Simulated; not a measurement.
Take HgTe (space group P3_121, No. 152; a = 4.7482 Å, c = 10.4052 Å; a cell from a computed database, its experimental status unchecked; made of chains) as the base.

(Cell as relaxed with PBE.)

Levels (PAW, earlier PAW set): PBE (420 eV, scalar-relativistic without spin-orbit coupling); r2SCAN (500 eV, spin-orbit coupling left out).

Each level relaxes its own structure.

```json
[
 {"base": "volume per atom", "PBE": "33.86 Å³", "r2SCAN": "32.82 Å³"},
 {"base": "lattice parameter a", "PBE": "8.973 bohr", "r2SCAN": "8.843 bohr"},
 {"base": "band gap", "PBE": "0.65 eV", "r2SCAN": "0.97 eV"}
]
```

Now apply this change: holes 5.0×10^21 cm⁻³, on a uniform background at fixed cell.

```csv
quantity,PBE,r2SCAN
shift of the gap caused by the change,+0.04 eV,?
Fermi level relative to the doped band's edge (positive inside the band; to 0.05 eV),+0.50 eV,?
gap between the host's bands,0.69 eV,?
largest internal atomic displacement,0.030 Å,?
gap character,"indirect, A → Γ",?
```

Problem. What does r2SCAN give?

Solution. 
- shift of the gap caused by the change, r2SCAN: -0.02 eV
- Fermi level relative to the doped band's edge (positive inside the band; to 0.05 eV), r2SCAN: +0.55 eV
- gap between the host's bands, r2SCAN: 0.95 eV
- largest internal atomic displacement, r2SCAN: 0.045 Å
- gap character, r2SCAN: indirect, A → Γ

PBE's shift of the gap caused by the change lies 0.06 eV above r2SCAN's; PBE's Fermi level from band edge lies 0.05 eV below r2SCAN's; PBE's gap between the host's bands lies 0.26 eV below r2SCAN's; PBE's largest internal atomic displacement lies 0.015 Å below r2SCAN's; the two agree on the gap character. Neither level is exact; r2SCAN is the comparison here, not a measurement.

Carriers are added with a uniform compensating background; total energy and stress of such cells depend on the potential's zero and are not compared; many-body gap narrowing is missing at this level. Spin-orbit coupling, missing from the scalar runs, can matter with Hg and Te. Whether these cells are dynamically stable was not tested. No dispersion term is included, though the crystal is made of layers, chains or molecules, so its spacings can come out too wide. This is not the structure that HgTe has at room temperature and ambient pressure.
